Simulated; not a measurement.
# FeO: ↑↓ start, q = (0, 0, 1/2), 4 atoms

Consider FeO in the rock salt structure (space group Fm-3m, No. 225; a = 4.246 Å; ferromagnetic).

Modification: the moments start antiparallel in the pattern ↑↓ in a 4-atom cell (cell doubled with q = (0, 0, 1/2) in the reciprocal basis of the base), and the cell is relaxed again.

Method: PBEsol/PAW, no spin-orbit coupling. k-mesh 17×17×17 (Γ-centred); smearing 0.05 eV (Fermi–Dirac), for the changed cell.

Volume per atom: 9.21 Å³ (base 9.57 Å³)
Space group (of the atoms, moments ignored): R-3m (No. 166) (base Fm-3m (No. 225))
Shortest interatomic distance: 2.111 Å (base 2.123 Å)
Energy relative to the base (σ→0): -0.04 eV/atom (to 0.01 eV only: unlike meshes or grids)
Band gap: zero (base zero)
Magnetic state: antiferromagnetic (moments cancel) (base ferromagnetic)

Final structure:

```
CELL_PARAMETERS angstrom
      1.39761     0.80691     5.44515
     -1.39761     0.80691     5.44515
      0.00000    -1.61382     5.44515
ATOMIC_POSITIONS crystal
  O  0.75000 0.75000 0.75000
  O  0.25000 0.25000 0.25000
  Fe 0.00000 0.00000 0.00000
  Fe 0.50000 0.50000 0.50000
```

Cost of the whole job for the changed cell (relaxation, final SCF and bands): around 4 core-minutes (rough).

Other magnetic orders, which the real material may have, were not ruled out. No phonon test of stability was made. No Hubbard U is applied, and correlation can decide whether such a compound is a metal. In its common phase, real FeO is an antiferromagnetic insulator at low temperature.
